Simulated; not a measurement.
(Ge)7/(HgS)7 zinc blende (110) superlattice on HgS (HgS held in this type, which need not be the stable form)

A (110) superlattice of 7 layers of Ge and 7 of HgS (both in the zinc blende type), in-plane lattice that of HgS; the cell holds Ge14Hg7S7 (HgS held in this type, which need not be the stable form).

Levels used, each named beside its values: PBE (plane waves to 420 eV, PAW); HSE06 (plane waves to 420 eV, PAW); HSE06 with spin-orbit coupling (plane waves to 420 eV, PAW). Geometries and values that name no level are of the first. Values not marked SOC have no spin–orbit coupling. Its k-point mesh 7×5×1, Fermi–Dirac width 0.01 eV. HSE06 ran on meshes of its own (4×3×1); its edges and gaps are taken over the mesh and over extra points off it, mostly where PBE has its edges.

| Property | Value |
|---|---|
| period | 28.97 Å |
| in-plane lattice vector | 4.237 Å |
| strain of bulk Ge held on this lattice, in plane and along the normal | +4.02 and +3.97 %, then -1.39 % |
| PBE gap of the superlattice over the mesh and listed points off it | under 0.05 eV |
| HSE06 gap of the superlattice over the mesh and listed points off it | under 0.05 eV |
| HSE06+SOC gap of the superlattice over the mesh and listed points off it | under 0.05 eV |

```
CELL_PARAMETERS angstrom
      4.23747     0.00000     0.00000
      0.00000     5.98996     0.00000
      0.00000     0.00000    28.97035
ATOMIC_POSITIONS crystal
  Ge 0.00000 0.97630 0.99839
  Ge 0.50000 0.21303 0.99963
  Ge 0.50000 0.46189 0.06856
  Ge 0.00000 0.70546 0.06649
  Ge 0.00000 0.96450 0.13626
  Ge 0.50000 0.20979 0.13757
  Ge 0.50000 0.46409 0.20643
  Ge 0.00000 0.70973 0.20643
  Ge 0.00000 0.96450 0.27661
  Ge 0.50000 0.20979 0.27530
  Ge 0.50000 0.46189 0.34430
  Ge 0.00000 0.70546 0.34637
  Ge 0.00000 0.97630 0.41448
  Ge 0.50000 0.21303 0.41323
  Hg 0.50000 0.49508 0.47954
  S  0.00000 0.78732 0.48449
  Hg 0.00000 0.05093 0.56040
  S  0.50000 0.29564 0.56093
  Hg 0.50000 0.54368 0.63396
  S  0.00000 0.79331 0.63255
  Hg 0.00000 0.04088 0.70643
  S  0.50000 0.29143 0.70643
  Hg 0.50000 0.54368 0.77891
  S  0.00000 0.79331 0.78031
  Hg 0.00000 0.05093 0.85246
  S  0.50000 0.29564 0.85193
  Hg 0.50000 0.49508 0.93332
  S  0.00000 0.78732 0.92838
```
